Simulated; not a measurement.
The reference is Be5Pt (space group F-43m, No. 216; a = 5.940 Å; a cell from a computed database, its experimental status unchecked). Axes: x, y, z lie along the cube axes.

Modification: the cell is compressed by 3.44 % along y with no lateral relaxation, atoms relaxed at fixed cell.

Levels (PAW): PBEsol (420 eV, spin-orbit coupling left out); r2SCAN (500 eV, no spin-orbit coupling); HSE06 (420 eV, spin-orbit coupling left out).

One geometry, relaxed with PBEsol, under each level:

```json
[
 {"level": "PBEsol", "band gap": "0.11 eV", "lowest conduction level above the VBM at special points": "G 0.11 eV; R 0.11 eV; M 0.12 eV; P 0.17 eV", "pressure": "67.1 kbar"},
 {"level": "r2SCAN", "band gap": "0.10 eV", "lowest conduction level above the VBM at special points": "G 0.11 eV; R 0.11 eV; M 0.10 eV; P 0.17 eV", "pressure": "88.3 kbar"},
 {"level": "HSE06", "band gap": "0.33 eV", "lowest conduction level above the VBM at special points": "G 0.38 eV; R 0.38 eV; M 0.33 eV; Γ 3.25 eV", "pressure": "–"}
]
```

Single points use the geometry relaxed with PBEsol. Their cutoffs differ, which shifts pressures a little. HSE06 was sampled on its mesh, a few special points and the semilocal edge points, so its gap is an upper bound. With Pt present, leaving out spin-orbit coupling can change the band edges. The cells carry an imposed strain or load. Stability against distortions was not tested. Labels are those of the standard path for the cell's own space group.
